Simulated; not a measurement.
Start from PbTiO$_{3}$ (space group P4mm, No. 99; a = 3.839 Å, c = 4.781 Å).

Structures relaxed with DFT with PBE, PAW potentials and a 420 eV plane-wave cutoff, without spin-orbit coupling.

Base:

Simulated powder pattern, Cu Kα, λ = 1.54184 Å (kinematic, ideal powder, no thermal factors, no anomalous dispersion; the 8 strongest lines at most, above 2 %, up to 2θ = 90°):

```json
[
 {"2θ (°)": "18.56", "I/Imax (%)": "29", "hkl": "(001)"},
 {"2θ (°)": "23.17", "I/Imax (%)": "29", "hkl": "(100)"},
 {"2θ (°)": "29.85", "I/Imax (%)": "100", "hkl": "(101)"},
 {"2θ (°)": "33.00", "I/Imax (%)": "36", "hkl": "(110)"},
 {"2θ (°)": "38.12", "I/Imax (%)": "30", "hkl": "(111)"},
 {"2θ (°)": "47.36", "I/Imax (%)": "21", "hkl": "(200)"},
 {"2θ (°)": "50.90", "I/Imax (%)": "23", "hkl": "(112)"},
 {"2θ (°)": "56.99", "I/Imax (%)": "33", "hkl": "(211)"}
]
```

It is then changed as follows: every lattice vector is shortened by 0.83 %; the atoms relax in the strained cell.

How do the reflections move or split?


Simulated powder pattern, Cu Kα, λ = 1.54184 Å (kinematic, ideal powder, no thermal factors, no anomalous dispersion; the 8 strongest lines at most, above 2 %, up to 2θ = 90°):

```csv
2θ (°),I/Imax (%),hkl
18.71,29,(001)
23.37,29,(100)
30.10,100,(101)
33.28,36,(110)
38.45,31,(111)
47.78,21,(200)
51.35,24,(112)
57.51,33,(211)
```

The indices refer to the base's conventional cell; one index is shown for lines that coincide.

Stability against distortions was not tested. The final runs are not spin-polarised.
